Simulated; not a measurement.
Ag: response to strain

The reference is Ag in the fcc (Cu type) structure (space group Fm-3m, No. 225; a = 4.105 Å). Axes: x, y, z lie along the cube axes.

Strains are applied to the cell and any free atomic positions relax; under biaxial strain the out-of-plane vector relaxes too.

All numbers come from r2SCAN, PAW, 500 eV (scalar-relativistic without spin-orbit coupling).

Candidates:
(a) strain tensor (xx, yy, zz, yz, xz, xy) = (−1.77, +2.03, −1.58, +0.42, −0.42, −0.99) %
(b) biaxial strain −3.62 %, plane normal [111], relaxed out of plane
(c) isotropic strain +2.32 %
(d) biaxial strain −2.40 %, plane normal [001], relaxed out of plane

Notes on the quantities. energy relative to the base: free energy F.

### Question
Which two have the lowest energy relative to the base, and which two the highest?

### Answer
Lowest: (a) strain tensor (xx, yy, zz, yz, xz, xy) = (−1.77, +2.03, −1.58, +0.42, −0.42, −0.99) % (+2.9 meV/atom), (d) biaxial strain −2.40 %, plane normal [001], relaxed out of plane (+4.4 meV/atom). Highest: (c) isotropic strain +2.32 % (+24 meV/atom), (b) biaxial strain −3.62 %, plane normal [111], relaxed out of plane (+25 meV/atom)

Without a gap, meshes like the base's 19×19×19 leave anisotropic stresses uncertain by several tenths of a GPa, and small strain energies with them. The order within each pair, (a) against (d) and (c) against (b), is too close to call on this mesh. Stability against distortions was not tested.
